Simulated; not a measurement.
WC, response to strain

Base system: WC (space group P-6m2, No. 187; relaxed with 0.1 eV smearing).

```yaml
crystal:
  lattice:
    - [2.92257, 0.00000, 0.00000]
    - [-1.46128, 2.53102, 0.00000]
    - [0.00000, 0.00000, 2.84637]
  atoms:
    - { symbol: W, position: [0.00000, 0.00000, 0.00000] }
    - { symbol: C, position: [0.66667, 0.33333, 0.50000] }
```

Cartesian axes are those of the cell as printed.

Strains are applied to the cell and any free atomic positions relax; under biaxial strain the out-of-plane vector relaxes too; under stress the whole cell relaxes.

All numbers come from PBE (PAW, spin-orbit coupling left out), earlier PAW set.

Notes on the quantities. energy relative to the base: free energy F; pressure: mean of the normal stresses, compression positive.

```csv
change,energy relative to the base,pressure,shortest interatomic distance
base,0 meV/atom,0.0 GPa,2.207 Å
"biaxial strain +2.15 %, plane normal [001], relaxed out of plane",–,-11.3 GPa,2.229 Å
"biaxial strain +4.29 %, plane normal [001], relaxed out of plane",–,-20.4 GPa,2.251 Å
isotropic strain −0.59 %,+4.1 meV/atom,7.1 GPa,2.194 Å
isotropic strain +2.58 %,?,?,2.264 Å
isotropic strain +5.47 %,+0.287 eV/atom,-43.7 GPa,2.328 Å
uniaxial strain ε_xx = +2.72 %,+16 meV/atom,-9.1 GPa,2.213 Å
uniaxial strain ε_xx = +5.48 %,+61 meV/atom,-16.9 GPa,2.218 Å
"uniaxial stress, 2 GPa tension along x",+0.2 meV/atom,–,2.207 Å
"uniaxial stress, 0.5 GPa compression along z",0.0 meV/atom,–,2.207 Å
```

Q: Some entries are withheld; estimate them.

A: 
- isotropic strain +2.58 %, energy relative to the base: +70 meV/atom
- isotropic strain +2.58 %, pressure: -25.1 GPa

Beyond what the load breaks, stability against distortions was not tested. The final runs are not spin-polarised.
